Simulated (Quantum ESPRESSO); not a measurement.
Output of a Quantum ESPRESSO run (abridged):

```
     Message from routine setup:
     using ibrav=0 with symmetry is DISCOURAGED, use correct ibrav instead
     G-vector sticks info
     --------------------
     sticks:   dense  smooth     PW     G-vecs:    dense   smooth      PW
     Sum        3901    1945    547               150273    53201    7875

     bravais-lattice index     =            0
     lattice parameter (alat)  =      11.8960  a.u.
     unit-cell volume          =    1112.2161 (a.u.)^3
     number of atoms/cell      =            8
     number of atomic types    =            2
     number of electrons       =        94.00
     number of Kohn-Sham states=           56
     kinetic-energy cutoff     =      50.0000  Ry
     charge density cutoff     =     400.0000  Ry
     scf convergence threshold =      1.0E-10
     mixing beta               =       0.5000
     number of iterations used =            8  plain     mixing
     Exchange-correlation= SLA  PW   PSX  PSC
                           (   1   4  10   8   0   0   0)

     crystal axes: (cart. coord. in units of alat)
               a(1) = (   1.000000   0.000000   0.000000 )
               a(2) = (  -0.500000   0.866025   0.000000 )
               a(3) = (   0.000000   0.000000   0.762885 )

     reciprocal axes: (cart. coord. in units 2 pi/alat)
               b(1) = (  1.000000  0.577350 -0.000000 )
               b(2) = (  0.000000  1.154701  0.000000 )
               b(3) = (  0.000000 -0.000000  1.310814 )

     ./sc_pbesol_v1.uspp.F.UPF
     Pseudo is Ultrasoft + core correction, Zval = 11.0
     Using radial grid of  849 points,  6 beta functions with:
     Q(r) pseudized with  6 coefficients,  rinner =    1.200   1.200   1.200
                                                       1.200   1.200

     ./cd_pbesol_v1.uspp.F.UPF
     Pseudo is Ultrasoft + core correction, Zval = 12.0
     Using radial grid of  889 points,  6 beta functions with:
   [... lines left out ...]
         2        Sc     tau(   2) = (  0.6666667  0.3333333  0.7500000  )
         3        Cd     tau(   3) = (  0.8341000  0.6682000  0.2500000  )
         4        Cd     tau(   4) = (  0.1659000  0.3318000  0.7500000  )
         5        Cd     tau(   5) = (  0.1659000  0.8341000  0.7500000  )
         6        Cd     tau(   6) = (  0.8341000  0.1659000  0.2500000  )
         7        Cd     tau(   7) = (  0.3318000  0.1659000  0.2500000  )
         8        Cd     tau(   8) = (  0.6682000  0.8341000  0.7500000  )

     number of k points=    12  Fermi-Dirac smearing, width (Ry)=  0.0100
                       cart. coord. in units 2pi/alat
        k(    1) = (   0.0000000   0.0000000   0.0000000), wk =   0.0250000
        k(    2) = (   0.0000000   0.0000000   0.2621628), wk =   0.0500000
        k(    3) = (   0.0000000   0.0000000   0.5243256), wk =   0.0500000
   [... 9 lines left out ...]

     Dense  grid:   150273 G-vectors     FFT dimensions: (  75,  75,  60)

     Smooth grid:    53201 G-vectors     FFT dimensions: (  54,  54,  48)

     Initial potential from superposition of free atoms

     starting charge      90.9953, renormalised to      94.0000

     negative rho (up, down):  1.291E-01 0.000E+00
     Self-consistent Calculation

     iteration #  1     ecut=    50.00 Ry     beta= 0.50
     Davidson diagonalization with overlap

---- Real-time Memory Report at c_bands before calling an iterative solver
           537 MiB given to the printing process from OS
           165 MiB allocation reported by mallinfo(arena+hblkhd)
------------------
     ethr =  1.00E-02,  avg # of iterations =  2.0

     negative rho (up, down):  1.245E-01 0.000E+00

     total energy              =    -875.25127097 Ry
     estimated scf accuracy    <       1.03427611 Ry

     iteration #  2     ecut=    50.00 Ry     beta= 0.50
     Davidson diagonalization with overlap

---- Real-time Memory Report at c_bands before calling an iterative solver
           633 MiB given to the printing process from OS
           216 MiB allocation reported by mallinfo(arena+hblkhd)
------------------
     ethr =  1.10E-03,  avg # of iterations =  5.0

     negative rho (up, down):  1.259E-01 0.000E+00

     total energy              =    -875.50682226 Ry
   [... lines left out ...]
     estimated scf accuracy    <       0.08219213 Ry

   [... 9 blocks of this kind left out ...]

     iteration # 13     ecut=    50.00 Ry     beta= 0.50
     Davidson diagonalization with overlap

---- Real-time Memory Report at c_bands before calling an iterative solver
           647 MiB given to the printing process from OS
           229 MiB allocation reported by mallinfo(arena+hblkhd)
------------------
     ethr =  2.02E-12,  avg # of iterations =  1.9

     negative rho (up, down):  1.293E-01 0.000E+00

     total energy              =    -875.56738101 Ry
     estimated scf accuracy    <          2.9E-10 Ry

     iteration # 14     ecut=    50.00 Ry     beta= 0.50
     Davidson diagonalization with overlap

---- Real-time Memory Report at c_bands before calling an iterative solver
           647 MiB given to the printing process from OS
           229 MiB allocation reported by mallinfo(arena+hblkhd)
------------------
     ethr =  3.14E-13,  avg # of iterations =  4.8

     negative rho (up, down):  1.293E-01 0.000E+00
     End of self-consistent calculation

          k = 0.0000 0.0000 0.0000 (  6663 PWs)   bands (ev):

   -37.6984 -37.6972 -16.4857 -16.4775 -16.4170 -16.4170 -16.4073 -16.4073
     2.4730   2.4819   2.5317   2.5317   2.6059   2.7946   2.7998   2.7998
     2.8287   2.8287   2.8530   3.0294   3.0294   3.2348   3.2921   3.2921
     3.3464   3.4145   3.4145   3.4767   3.4767   3.5232   3.5232   3.5344
     3.6773   3.6773   3.7617   3.7617   3.8315   3.9385   4.0372   8.8736
     8.8736   9.0927   9.1987   9.4586   9.4586  10.5337  12.7829  12.7829
    12.8114  12.8114  12.9530  13.7657  13.7657  13.9839  14.4504  14.4504

     occupation numbers
     1.0000   1.0000   1.0000   1.0000   1.0000   1.0000   1.0000   1.0000
     1.0000   1.0000   1.0000   1.0000   1.0000   1.0000   1.0000   1.0000
     1.0000   1.0000   1.0000   1.0000   1.0000   1.0000   1.0000   1.0000
     1.0000   1.0000   1.0000   1.0000   1.0000   1.0000   1.0000   1.0000
     1.0000   1.0000   1.0000   1.0000   1.0000   1.0000   1.0000   1.0000
     1.0000   1.0000   1.0000   1.0000   1.0000   1.0000   0.0027   0.0027
     0.0022   0.0022   0.0008   0.0000   0.0000   0.0000   0.0000   0.0000

          k = 0.0000 0.0000 0.2622 (  6651 PWs)   bands (ev):

   -37.6982 -37.6972 -16.4862 -16.4796 -16.4159 -16.4159 -16.4080 -16.4080
     2.4248   2.5040   2.5882   2.5882   2.6644   2.6644   2.6684   2.8960
     2.9041   2.9041   2.9484   2.9632   2.9632   3.0300   3.3978   3.3978
     3.4121   3.4121   3.4494   3.4494   3.4509   3.5251   3.5251   3.5610
     3.5610   3.7848   3.8048   3.9082   3.9082   3.9320   3.9437   8.1172
     9.0746   9.0746   9.5560   9.6855   9.6855  10.3237  12.1660  12.1660
    12.2600  12.2600  13.7648  13.7648  13.8121  13.9112  14.4347  14.4347

     occupation numbers
     1.0000   1.0000   1.0000   1.0000   1.0000   1.0000   1.0000   1.0000
     1.0000   1.0000   1.0000   1.0000   1.0000   1.0000   1.0000   1.0000
     1.0000   1.0000   1.0000   1.0000   1.0000   1.0000   1.0000   1.0000
     1.0000   1.0000   1.0000   1.0000   1.0000   1.0000   1.0000   1.0000
   [... lines left out ...]
     the Fermi energy is    11.9767 ev
!    total energy              =    -875.56738101 Ry
   [... lines left out ...]
     hartree contribution      =     159.77163806 Ry
     xc contribution           =    -260.76539807 Ry
     ewald contribution        =    -615.72283162 Ry

     convergence has been achieved in  14 iterations

     negative rho (up, down):  1.293E-01 0.000E+00

     Forces acting on atoms (cartesian axes, Ry/au):

     atom    1 type  1   force =     0.00000000   -0.00000000    0.00000000
     atom    2 type  1   force =    -0.00000000    0.00000000   -0.00000000
     atom    3 type  2   force =     0.00000000   -0.00136548   -0.00000000
     atom    4 type  2   force =     0.00000000    0.00136548    0.00000000
     atom    5 type  2   force =     0.00118254   -0.00068274    0.00000000
     atom    6 type  2   force =    -0.00118254    0.00068274   -0.00000000
     atom    7 type  2   force =     0.00118254    0.00068274   -0.00000000
     atom    8 type  2   force =    -0.00118254   -0.00068274    0.00000000

     Total force =     0.003345     Total SCF correction =     0.000028

     negative rho (up, down):  1.293E-01 0.000E+00
          total   stress  (Ry/bohr**3)                   (kbar)     P=       -9.86
  -0.00008616   0.00000000   0.00000000          -12.67        0.00        0.00
   0.00000000  -0.00008616   0.00000000            0.00      -12.67        0.00
   0.00000000   0.00000000  -0.00002867            0.00        0.00       -4.22

   JOB DONE.
```

Problem. Write an input that gives this output.

Solution. Other spellings and defaults could give the same log, and not every line can be read from it. The input that was run (DFT, PBEsol, plane waves, GBRV 1.5 ultrasoft (PBESOL) pseudopotentials):

```fortran
&CONTROL
  calculation = 'scf'
  prefix = 'ScCd3'
  outdir = './work'
  pseudo_dir = './'
  verbosity = 'high'
  tprnfor = .true.
  tstress = .true.
/
&SYSTEM
  ibrav = 0
  nat = 8
  ntyp = 2
  ecutwfc = 50
  ecutrho = 400
  occupations = 'smearing'
  smearing = 'fd'
  degauss = 0.0099958
/
&ELECTRONS
  conv_thr = 1.0d-10
  mixing_beta = 0.5
/
ATOMIC_SPECIES
Sc    44.9559  sc_pbesol_v1.uspp.F.UPF
Cd   112.4140  cd_pbesol_v1.uspp.F.UPF
ATOMIC_POSITIONS {crystal}
Sc    0.33333333    0.66666667    0.25000000
Sc    0.66666667    0.33333333    0.75000000
Cd    0.83410000    0.66820000    0.25000000
Cd    0.16590000    0.33180000    0.75000000
Cd    0.16590000    0.83410000    0.75000000
Cd    0.83410000    0.16590000    0.25000000
Cd    0.33180000    0.16590000    0.25000000
Cd    0.66820000    0.83410000    0.75000000
K_POINTS {automatic}
4 4 5  0 0 0
CELL_PARAMETERS {bohr}
  11.89596986     0.00000000     0.00000000
  -5.94798493    10.30221210     0.00000000
   0.00000000     0.00000000     9.07525476
```

The starting cell comes from a database of computed structures (which also holds hypothetical and non-ambient phases and stackings), without a prior relaxation at this level. Its lattice was rescaled by a random factor within 2.5 % of one.
